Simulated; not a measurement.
Lattice thermal conductivity (direction average) of zinc blende ZnSe from the phonon Boltzmann equation with three-phonon and isotope scattering, DFT at the PBEsol level; third-order constants from a 54-atom supercell out to 5.2 Å, harmonic mesh 6×6×6, k mesh 6×6×6, scattering mesh 15×15×15. Dynamical quadrupoles are not included in the interpolation of the phonons between the solved wave vectors. Unless called populations, κ holds the coherence term between modes besides the Boltzmann populations.

```tsv
T (K)	κ (W/m/K)
200	32.4
250	25.8
300	21.5
400	16.2
500	?
600	10.9
800	8.29
1000	6.69
```

Q: Fit a power law y = A x^b to κ (y) against T (x) over the rows shown, predict the withheld row, and say how far to trust it.

A: With u = ln x and v = ln y, the means are 6.072 and 2.712, Σ(u−ū)(v−v̄) = -2.175 and Σ(u−ū)² = 2.223, so the slope is -0.978 and the intercept 8.653. The largest residual of the fit is 0.29. At x = 500 it predicts 13.1; the computed value is 13.1, so the interpolation misses by less than 1 %. The form of the fit is imposed, not derived, and one withheld row is a single test of it.

Computed at 300 K against measurement: lattice thermal conductivity 21.5 computed, 19 measured W/(m K) (+13 %; Cormac Toher, Corey Oses, Jose J. Plata et al., Physical Review Materials (2017), arXiv:1611.05714).  

The result is for a perfect infinite crystal and omits four-phonon processes.

Whether this phase is the stable one at each condition was not tested.

The PAW data sets were generated under PBE, with the frozen core and local potential regenerated for PBEsol.
